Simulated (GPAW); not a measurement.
# Refining one setting for K2RhAuF6 (Fm-3m, 10 atoms in the cell)

```yaml
crystal:
  lattice:
    - [0.00000, 4.41229, 4.41229]
    - [4.41229, 0.00000, 4.41229]
    - [4.41229, 4.41229, 0.00000]
  atoms:
    - { symbol: K, position: [0.75000, 0.75000, 0.75000] }
    - { symbol: K, position: [0.25000, 0.25000, 0.25000] }
    - { symbol: Rh, position: [0.00000, 0.00000, 0.00000] }
    - { symbol: Au, position: [0.50000, 0.50000, 0.50000] }
    - { symbol: F, position: [0.76927, 0.23073, 0.23073] }
    - { symbol: F, position: [0.23073, 0.76927, 0.76927] }
    - { symbol: F, position: [0.23073, 0.76927, 0.23073] }
    - { symbol: F, position: [0.76927, 0.23073, 0.76927] }
    - { symbol: F, position: [0.23073, 0.23073, 0.76927] }
    - { symbol: F, position: [0.76927, 0.76927, 0.23073] }
```

Method: PBEsol, GPAW PAW datasets PBEsol (made by gpaw-setup) (plane waves; GPAW).

The starting cell comes from a database of computed structures (which also holds hypothetical and non-ambient phases and stackings), without a prior relaxation at this level. Spin-orbit coupling is off.

Held fixed: mode = pw; xc = PBEsol; kpts = 3 3 3; mesh shift (steps) = 0 0 0; occupations.name = methfessel-paxton; occupations.width = 0.02 eV; occupations.order = 0; nbands = -6; convergence.forces = 0.001 eV/Å; convergence.bands = -4; symmetry.symmorphic = false; symmetry.tolerance = 0.0005; maxiter = 120.

ΔF is the free energy per atom less that of the last row (1350 eV).

| ecut | ΔF (meV/atom) | pressure (GPa) | largest force (eV/Å) | gap on the mesh (eV) | plane waves | iterations |
|---|---|---|---|---|---|---|
| 360 eV | 1570.9 | -68.35 | 0.220 | 0.716 | 2685 | 24 |
| 450 eV | 290.8 | -17.66 | 0.156 | 0.755 | 3727 | 25 |
| 540 eV | 95.8 | -4.69 | 0.167 | 0.762 | 4926 | 24 |
| 630 eV | (withheld) | -3.25 | 0.167 | 0.761 | 6183 | 25 |
| 720 eV | 72.5 | -3.85 | 0.167 | 0.761 | 7631 | 26 |
| 810 eV | 53.2 | -4.22 | 0.171 | 0.762 | 9089 | 27 |
| 900 eV | 33.9 | – | 0.170 | 0.763 | 10533 | 28 |
| 1035 eV | (withheld) | -3.76 | 0.173 | 0.764 | 13027 | 22 |
| 1170 eV | 3.9 | -3.40 | 0.171 | 0.764 | 15649 | 26 |
| 1350 eV | 0.00 | -3.16 | 0.171 | 0.764 | 19339 | 24 |

Question: Fill in the withheld entries.

Answer: 
- 630 eV, ΔF (meV/atom): 82.7
- 1035 eV, ΔF (meV/atom): 13.5
